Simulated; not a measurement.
A 73-atom cell of K interstitial in alpha quartz, charge +1, off equilibrium (a step of a relaxation). The numbers are results of PBE, PAW (plane waves to 420 eV), not measurements. 2×2×2 Γ-centred k-points, no spin polarisation. The relaxation began from host sites, with small random moves. Other starts of this defect can end lower.

```
73
Lattice="10.042 0.000 0.000 -5.021 8.697 0.000 0.000 0.000 11.019" Properties=species:S:1:pos:R:3 pbc="T T T"
Si    -1.157     2.128     1.820
Si     2.407     0.008     3.725
Si     1.304     2.013    -0.122
O     -0.982     3.309     2.935
O      0.261     1.754     1.099
O      1.456     1.165     4.353
O      0.827     3.732     4.817
O      3.425     0.615     2.600
O      2.796     2.249     0.590
Si    -1.242     2.066     7.277
Si     2.415    -0.159     9.097
Si     1.296     2.327     5.487
O     -1.109     3.196     8.448
O      0.201     1.815     6.584
O      1.407     0.855     9.850
O      0.863     3.427    10.187
O      3.322     0.642     8.010
O      2.708     2.578     6.255
Si    -3.653     6.439     1.856
Si    -0.119     4.461     3.698
Si    -1.152     6.571     0.011
O     -3.546     7.593     2.989
O     -2.210     6.121     1.158
O     -1.113     5.494     4.419
O     -1.718     8.026     4.894
O      0.857     5.290     2.663
O      0.282     6.989     0.711
Si    -3.776     6.313     7.310
Si    -0.116     4.257     9.123
Si    -1.249     6.631     5.574
O     -3.595     7.462     8.436
O     -2.315     6.063     6.653
O     -0.995     5.363     9.941
O     -1.645     7.897    10.242
O      0.837     4.987     8.033
O      0.196     6.886     6.269
Si     3.876     1.936     1.794
Si     7.434     0.154     3.747
Si     6.364     2.256    -0.007
O      3.910     3.227     2.837
O      5.340     1.717     1.143
O      6.441     1.225     4.413
O      5.752     3.716     4.779
O      8.383     0.787     2.587
O      7.806     2.563     0.690
Si     3.768     2.082     7.383
Si     7.427     0.002     9.140
Si     6.265     2.374     5.539
O      3.866     3.212     8.571
O      5.212     1.870     6.667
O      6.484     1.108     9.871
O      5.824     3.643    10.348
O      8.326     0.678     7.970
O      7.718     2.625     6.209
Si     1.328     6.706     1.928
Si     4.835     4.369     3.604
Si     3.920     6.780     0.036
O      1.390     7.826     3.027
O      2.839     6.496     1.276
O      3.871     5.487     4.288
O      3.334     8.063     4.837
O      5.825     5.059     2.505
O      5.372     6.997     0.701
Si     1.303     6.399     7.353
Si     4.841     4.328     9.247
Si     3.774     6.625     5.465
O      1.451     7.550     8.498
O      2.717     6.135     6.601
O      3.961     5.511     9.998
O      3.414     8.088    10.267
O      5.755     4.961     8.053
O      5.222     6.824     6.178
K      2.096     4.382     0.885
```

Which atoms (counted from 1) feel the largest forces, and how much energy is released by the end of this relaxation?


```json
[
 {"atom": "O9", "Fx": "-0.02", "Fy": "-1.05", "Fz": "-0.28", "size (eV/Å)": "1.09"},
 {"atom": "O16", "Fx": "-0.44", "Fy": "-0.21", "Fz": "-0.81", "size (eV/Å)": "0.95"},
 {"atom": "O59", "Fx": "0.22", "Fy": "0.86", "Fz": "-0.13", "size (eV/Å)": "0.89"},
 {"atom": "Si3", "Fx": "-0.21", "Fy": "0.06", "Fz": "0.73", "size (eV/Å)": "0.76"},
 {"atom": "O15", "Fx": "-0.43", "Fy": "-0.30", "Fz": "-0.49", "size (eV/Å)": "0.72"},
 {"atom": "K73", "Fx": "0.71", "Fy": "0.01", "Fz": "0.01", "size (eV/Å)": "0.71"}
]
```
Relaxation lowers the energy by 1.37 eV.
